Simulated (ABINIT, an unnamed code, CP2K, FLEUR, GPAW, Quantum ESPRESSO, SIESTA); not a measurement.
**One structure in several programs: Ti3O4 (Cmmm, 7 atoms in the cell)**

Self-consistent single point, at a second geometry (lattice scaled by 0.98). First geometry:

```yaml
crystal:
  lattice:
    - [2.98273, -4.15871, 0.00000]
    - [2.98273, 4.15871, 0.00000]
    - [0.00000, 0.00000, 3.07867]
  atoms:
    - { symbol: Ti, position: [0.00000, 0.00000, 0.50000] }
    - { symbol: Ti, position: [0.50000, 0.00000, 0.00000] }
    - { symbol: Ti, position: [0.00000, 0.50000, 0.00000] }
    - { symbol: O, position: [0.76500, 0.76500, 0.00000] }
    - { symbol: O, position: [0.23500, 0.23500, 0.00000] }
    - { symbol: O, position: [0.25713, 0.74287, 0.50000] }
    - { symbol: O, position: [0.74287, 0.25713, 0.50000] }
```

Shared settings, as the unnamed code writes them: kpoints.mp_grid.grid = 5 5 8; scf.occupations.method = fermi_dirac; scf.occupations.width = 0.1 eV. Potentials and cutoffs stand in the table.

| code | model | ΔF from the first geometry (meV/atom) | pressure (GPa) | largest force (eV/Å) | cutoff |
|---|---|---|---|---|---|
| ABINIT | PBEsol, PAW (JTH v2.0 PBE PAW, files made for PBE) | -45.7 | -5.94 | 0.056 | 30 Ha |
| FLEUR | PBEsol, all-electron FLAPW (FLEUR), scalar-relativistic valence | -47.9 | – | – | Kmax 4.6 1/bohr |
| Quantum ESPRESSO | PBEsol, GBRV 1.5 ultrasoft (PBESOL) pseudopotentials | -46.5 | -5.81 | 0.056 | 50 Ry |
| unnamed code | PBEsol, PAW files made with PBE | -47.8 | -6.42 | 0.063 | 420 eV |
| CP2K | PBEsol, GPW, DZVP-MOLOPT-SR-GTH basis, GTH-PBE potentials (GTH_POTENTIALS) | -45.0 | -5.13 | 0.075 | grid 600 Ry |
| GPAW | PBEsol, GPAW PAW datasets PBEsol (made by gpaw-setup) | -42.0 | – | 0.027 | 900 eV |
| SIESTA | GGA PBEsol, numerical atomic orbitals DZP, PseudoDojo PBEsol standard norm-conserving potentials (rewritten from UPF to PSML) | -42.2 | -4.21 | 0.065 | grid 350 Ry |

Size of the force on each atom (eV/Å): Sizes of forces hide their directions.

```csv
code,Ti1,Ti2,Ti3,O4,O5,O6,O7
ABINIT,0.000,0.000,0.000,0.032,0.032,0.056,0.056
Quantum ESPRESSO,0.000,0.000,0.000,0.031,0.031,0.056,0.056
unnamed code,0.000,0.000,0.000,0.044,0.044,0.063,0.063
CP2K,0.000,0.000,0.000,0.042,0.042,0.075,0.075
GPAW,0.000,0.000,0.000,0.027,0.027,0.017,0.017
SIESTA,0.000,0.000,0.000,0.065,0.065,0.005,0.005
```

A dash marks a value that a program does not give, or that is left out as unsure.

On the unnamed code's run: spin polarisation is off, so a magnetic state, if there is one, cannot be reached.

The spread over the programs that give each value: ΔF from the first geometry within 5.9 meV/atom; pressure within 2.21 GPa; largest force within 0.048 eV/Å.

CP2K and SIESTA use small atom-centred bases, whose incompleteness enters pressures, forces and empty levels differently from a plane-wave cutoff. FLEUR treats all electrons, but the usual bases taken here (sphere radii, linearisation, local orbitals, empty states) were not tested for convergence, so the values are no reference for the others. The unnamed code's pressure is given at a fixed set of plane waves, as the other plane-wave codes print theirs; with its correction for the finite basis it is -5.96 GPa (the shift of 0.46 GPa shows how far the cutoff is from converged). The pressure of GPAW is left out: its cutoff lies under the one at which its stress was checked. In the pressure, SIESTA (by 1.72) lies more than 1 GPa from the median of the plane-wave programs.

The starting cell comes from a database of computed structures (which also holds hypothetical and non-ambient phases and stackings), without a prior relaxation at this level. Its lattice was rescaled by a random factor within 2.5 % of one. For this run, on top of that: lattice scaled by 0.98.

Keys are those of the unnamed code.
